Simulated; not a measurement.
Starting geometry of a relaxation of a model of amorphous silicon carbide (Si₂₄C₄₀), as a machine-learned potential (CHGNet) and a short ab initio anneal left it, thermal displacements included (the thermostat lags, so the frame can be far hotter than the set 300 K). It is a model cell: composition and starting density were chosen by hand, and all elements were melted together.

```yaml
crystal:
  lattice:
    - [8.83692, 0.00000, 0.00000]
    - [0.00000, 8.83692, 0.00000]
    - [0.00000, 0.00000, 8.83692]
  atoms:
    - { symbol: Si, position: [0.39753, 0.46715, 0.52599] }
    - { symbol: Si, position: [0.73624, 0.61352, 0.23214] }
    - { symbol: Si, position: [0.63201, 0.36243, 0.16381] }
    - { symbol: Si, position: [0.96714, 0.65284, 0.74073] }
    - { symbol: Si, position: [0.12554, 0.87500, 0.68440] }
    - { symbol: Si, position: [0.90742, 0.39358, 0.39303] }
    - { symbol: Si, position: [0.23523, 0.21093, 0.56309] }
    - { symbol: Si, position: [0.39220, 0.69226, 0.68462] }
    - { symbol: Si, position: [0.91844, 0.92872, 0.23893] }
    - { symbol: Si, position: [0.96687, 0.44215, 0.03649] }
    - { symbol: Si, position: [0.45580, 0.12458, 0.21178] }
    - { symbol: Si, position: [0.24710, 0.33429, 0.94883] }
    - { symbol: Si, position: [0.17361, 0.93219, 0.32814] }
    - { symbol: Si, position: [0.01534, 0.09873, 0.96736] }
    - { symbol: Si, position: [0.75705, 0.06421, 0.53868] }
    - { symbol: Si, position: [0.43564, 0.74201, 0.16512] }
    - { symbol: Si, position: [0.85279, 0.77053, 0.04602] }
    - { symbol: Si, position: [0.70329, 0.08354, 0.05478] }
    - { symbol: Si, position: [0.53204, 0.53160, 0.91021] }
    - { symbol: Si, position: [0.47815, 0.21637, 0.71657] }
    - { symbol: Si, position: [0.79048, 0.35415, 0.65342] }
    - { symbol: Si, position: [0.21610, 0.05798, 0.10858] }
    - { symbol: Si, position: [0.82201, 0.92186, 0.73937] }
    - { symbol: Si, position: [0.19235, 0.70083, 0.96216] }
    - { symbol: C, position: [0.23408, 0.38935, 0.41400] }
    - { symbol: C, position: [0.04556, 0.29900, 0.92036] }
    - { symbol: C, position: [0.74721, 0.65575, 0.53307] }
    - { symbol: C, position: [0.84793, 0.42249, 0.20972] }
    - { symbol: C, position: [0.14723, 0.78630, 0.49405] }
    - { symbol: C, position: [0.41744, 0.89357, 0.91086] }
    - { symbol: C, position: [0.56596, 0.84464, 0.88087] }
    - { symbol: C, position: [0.40642, 0.05021, 0.99737] }
    - { symbol: C, position: [0.64282, 0.34702, 0.80161] }
    - { symbol: C, position: [0.38123, 0.17049, 0.89301] }
    - { symbol: C, position: [0.97291, 0.64542, 0.94254] }
    - { symbol: C, position: [0.51518, 0.76348, 0.41510] }
    - { symbol: C, position: [0.43525, 0.06452, 0.43319] }
    - { symbol: C, position: [0.12348, 0.63563, 0.25861] }
    - { symbol: C, position: [0.69760, 0.76806, 0.40075] }
    - { symbol: C, position: [0.57584, 0.70855, 0.77088] }
    - { symbol: C, position: [0.89385, 0.09597, 0.12132] }
    - { symbol: C, position: [0.21287, 0.37313, 0.25910] }
    - { symbol: C, position: [0.26738, 0.26374, 0.15535] }
    - { symbol: C, position: [0.74351, 0.71517, 0.69370] }
    - { symbol: C, position: [0.55622, 0.13167, 0.53492] }
    - { symbol: C, position: [0.66148, 0.28553, 0.97989] }
    - { symbol: C, position: [0.71143, 0.90932, 0.93509] }
    - { symbol: C, position: [0.10875, 0.47761, 0.18929] }
    - { symbol: C, position: [0.27571, 0.51186, 0.70983] }
    - { symbol: C, position: [0.28239, 0.05526, 0.46872] }
    - { symbol: C, position: [0.09504, 0.49188, 0.49223] }
    - { symbol: C, position: [0.02430, 0.34328, 0.75074] }
    - { symbol: C, position: [0.20319, 0.73035, 0.17117] }
    - { symbol: C, position: [0.76603, 0.91126, 0.38416] }
    - { symbol: C, position: [0.31701, 0.51294, 0.87671] }
    - { symbol: C, position: [0.42922, 0.65755, 0.48492] }
    - { symbol: C, position: [0.10666, 0.48255, 0.67228] }
    - { symbol: C, position: [0.04455, 0.18978, 0.64602] }
    - { symbol: C, position: [0.00233, 0.03697, 0.74565] }
    - { symbol: C, position: [0.75303, 0.49969, 0.50341] }
    - { symbol: C, position: [0.90334, 0.22951, 0.53067] }
    - { symbol: C, position: [0.11011, 0.64272, 0.42957] }
    - { symbol: C, position: [0.27916, 0.83342, 0.81931] }
    - { symbol: C, position: [0.55937, 0.55467, 0.13591] }
```

Method: PBE, scalar-relativistic without spin-orbit coupling (plane waves to 420 eV, PAW). Sampling: one k-point at (1/4, 1/4, 1/4); Fermi-Dirac width 0.05 eV; no spin polarisation. The cell may change its shape at fixed volume.

Bonds are counted up to Si-Si 2.50 Å, Si-C 2.18 Å, C-C 1.80 Å.

**Question.** What does the relaxation do?

**Answer.** The energy falls by 206 meV/atom in 29 steps, and the largest force component goes from 4.31 to 0.026 eV/Å. The run converged. Stress components of up to 2.6 GPa stay. Mean coordination at one set of cut-offs (metal atoms count anions alone where O, N, F or Cl are present): Si 3.88 to 3.92, C 3.48 to 3.55. A later run seeded with moments lost them.

**Question.** Which 6 atoms move most, and how (Å, apart from the cell's own change and a common shift)?

**Answer.** 
```
atom     dx     dy     dz
----  -----  -----  -----
Si16  -0.09  -0.79   0.58
C32   -0.46   0.12  -0.80
C34   -0.41   0.20  -0.72
C41   -0.08  -0.70  -0.20
C56    0.26  -0.50  -0.44
C36    0.32  -0.41  -0.25
```
